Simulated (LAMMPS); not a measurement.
Pressure dependence of Mo (bcc) at 1740 K, from the crystal.

Model: MD with a machine-learned potential, pair style snap, file Mo_Zuo_JPCA2020.snap, run in LAMMPS.

| P (GPa) | state | volume | coordination number |
|---|---|---|---|
| 0 | crystal; no diffusion seen in 9.0 ps | 16.301 ± 0.003 Å³/atom | 14.0 (counted to 3.82 Å) |
| 2 | crystal; no diffusion seen in 9.0 ps | 16.170 ± 0.002 Å³/atom | 14.0 (counted to 3.86 Å) |
| 5 | crystal; no diffusion seen in 9.0 ps | 15.9820 ± 0.0010 Å³/atom | 14.0 (counted to 3.82 Å) |

Caution: a run this short can hold a crystal over, or a liquid under, the potential's own melting point, which these runs don't give.

Estimate the isothermal bulk modulus at zero pressure. A parabola P(ln V) through the three points gives −dP/d ln V = 250 GPa at zero pressure.

States go by the mean squared displacement: a species diffuses where it passes 1.5 Å², still rises and gives D over 1e-6 cm²/s; a crystal has left its structure where atoms lie 0.35 Å off their sites on average or a cubic box changes its shape by 3 %, or the axial ratios of another lie 8 % off the starting cell's, which the potential's own relaxation can also do.

Errors shown are sampling errors alone.
